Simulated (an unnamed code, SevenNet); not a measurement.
For 1T (CdI2-type) MgBr2, the machine-learned potential SevenNet-0 (trained on PBE and PBE+U data) gives:

* **equilibrium lattice constant a**: 3.892 Å
* **c axis length**: 7.485 Å

### Question
What does HSE06 (PAW; the unnamed code) give for the same quantities?

### Answer

- lattice constant a: 3.854 Å (drops by 1.0 %)
- lattice parameter c: 7.134 Å (falls by 4.7 %)

Changes are worked out from the printed values.

Unless a cell is named, each level is at its own relaxed cell (SevenNet-0 32.73, HSE06 30.59 Å³/atom).

Caveats: the cell comes from a level without a dispersion term, which matters for the spacing of layers, chains or molecules (HSE06). The unnamed code's density-functional and Hartree–Fock values are scalar-relativistic unless marked +SOC, with PAW data made under PBE.
